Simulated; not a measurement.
Start from MoS₂ in the 2H-MoS2 type structure (space group P6_3/mmc, No. 194; a = 3.109 Å, c = 11.709 Å; layered, stacked along the Cartesian z axis).

Perturbation: a free-standing slab of 3 layers (9 atoms, 3 a layer) is cut normal to the stacking axis, with 15 Å of vacuum and the in-plane cell relaxed.

Levels (PAW): PBEsol-D3(BJ) (420 eV, spin-orbit coupling left out); PBEsol+SOC (420 eV, with spin-orbit coupling).

The geometry is relaxed with PBEsol-D3(BJ).

| Item | Result |
|---|---|
| PBEsol-D3(BJ) lowest conduction level above the VBM at special points | K 1.14 eV; M 1.71 eV; Γ 2.13 eV |
| PBEsol-D3(BJ) smallest direct gap | 1.82 eV |
| PBEsol-D3(BJ) gap character | indirect, Γ → k = (0.167, 1/3, 0) in the run's primitive reciprocal basis |

**Question.** Predict the lowest conduction level above the VBM at special points, smallest direct gap and gap character from PBEsol+SOC.

**Answer.** The lowest conduction level above the VBM at special points becomes K 1.13 eV; M 1.70 eV; Γ 2.09 eV (PBEsol-D3(BJ): K 1.14 eV; M 1.71 eV; Γ 2.13 eV); the smallest direct gap drops by 0.037 eV to 1.79 eV; the gap character is still indirect, Γ → k = (0.167, 1/3, 0) in the run's primitive reciprocal basis.

Single points use the geometry relaxed with PBEsol-D3(BJ). The spin-orbit shifts are approximate. Stability against distortions was not tested. Labels are those of the standard path for the cell's own space group.
